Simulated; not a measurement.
# Dislocation cores: SiC (zinc blende, 3C), 30 degree partial dipole on the glide set

These are PBE (plane waves to 420 eV, PAW) values and carry that method's errors.

Two lines of opposite Burgers vector (1.788 Å) along the third cell vector, in a periodic array with alternating signs; 96 atoms, 1 lattice period(s) along the line, lines started 10.728 Å apart from the isotropic elastic field, cell sheared by the plastic strain and held. Neutral cell; one period admits no reconstruction along the line. Start: start 0.1 of the period along x, slip sign +1, 1 period. k-points: Γ-centred 1×1×7 mesh; occupations: Fermi-Dirac, 0.050 eV; spin polarisation not allowed. Scalar-relativistic, no spin-orbit coupling.

This is the lowest structure found from a few starts, not a proven ground state.

| Item | Result |
|---|---|
| energy over the perfect cell per length of line (core and elastic energy of this array, and the fault between the partials) | 0.869 eV/Å |
| distance between the nearest two lines after relaxation | 9.8 Å |
| pressure of the held cell | 1.00 GPa |
| place of the lines against their start | within 1.6 Å |
| number of neighbours within 2.250 Å | 3 for 2 atoms, 4 for 94 atoms |
| mean C-Si distance (least to greatest) | 1.894 Å (1.801 to 1.971) |
| electronic character of the cell | bands cross the Fermi level |
